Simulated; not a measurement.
Worked calculations on one periodic cell of amorphous silicon nitride (Si30N40): Si30N40, 70 atoms, volume 767.7 Å³, made by a melt-quench on the CHGNet potential and relaxed with DFT. N atoms were pushed apart under 1.9 Å during the dynamics, to hinder bonds among them. It is a model cell: composition and starting density were chosen by hand, and all elements were melted together. Calculation: PBE, scalar-relativistic without spin-orbit coupling (plane waves to 420 eV, PAW). Sampling: a 2×2×2 Γ-centred mesh; Fermi-Dirac width 0.02 eV; no spin polarisation. Its volume was relaxed, its shape was free, and it stands at a mean pressure of 0.1 GPa with stress components up to 0.1 GPa; the relaxation ran on the zone centre alone. Its density went from a set 3.07 to 3.03 g/cm³. The cell is small and was quenched far faster than a real film, so it is one sample of the glass.

Total energies at the same level (extrapolated to zero smearing): the glass cell -34489.680 eV at 0.1 GPa; beta Si3N4, relaxed, -6901.8097 eV for 14 atoms.

How much energy would crystallisation to that phase release at 0 K?

Per atom: -34489.680/70 − (-6901.8097/14) = -492.7097 − (-492.9864) = +0.2767 eV. A formula unit has 7 atoms, so this is 7 × 0.2767 = 1.937 eV, or 187 kJ/mol (1 eV = 96.485 kJ/mol). Read it as an upper bound for a slowly cooled glass; no measured value is set beside it.

Count formal charges (Si +4, N -3). What does the count lead one to expect at the Fermi level, and what does the calculation give?

30 × (+4) + 40 × (-3) = 0. The charges balance, so the anion-derived valence states can be full and a gap can open. On this mesh the highest filled and lowest empty level lie 2.91 eV apart, the PBE gap of this cell. Level energies alone don't tell whether the states at its edges are localised.
